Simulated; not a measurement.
**germanium: the defect C_Ge**

Level of theory: PBE, PAW (plane waves to 420 eV). Cell and caveats: 64-site cell; 2×2×2 shifted k-points; start: the Ge site; the functional closes the host's gap; finite-size errors of tenths of an eV.

Neighbours after relaxation, in Å: of the C atom: Ge 2.14, Ge 2.14, Ge 2.14, Ge 2.14.

Formation energies E_f are those of the neutral cell. Chemical conditions: host crystal and elements as references (Δμ(Ge) = 0.00 eV, Δμ(C) = 0.00 eV; C taken from its element, since no compound that bounds it was computed at this level; only phases computed here count, gases as isolated molecules at 0 K). Reference phases: C: graphite, Ge: germanium.

| charge | moment (μB) | point group | largest move off a lattice site (Å) | E_f, host crystal and elements as references (eV) |
|---|---|---|---|---|
| 0 | not spin-polarised | Td | 0.35 | 2.60 |

Point groups are those of the whole cell at tolerances of 0.03 and 0.1 Å ("near" where only the looser one holds); none is given for unsettled states.

All states together cost about 40 core-minutes (a rough figure).
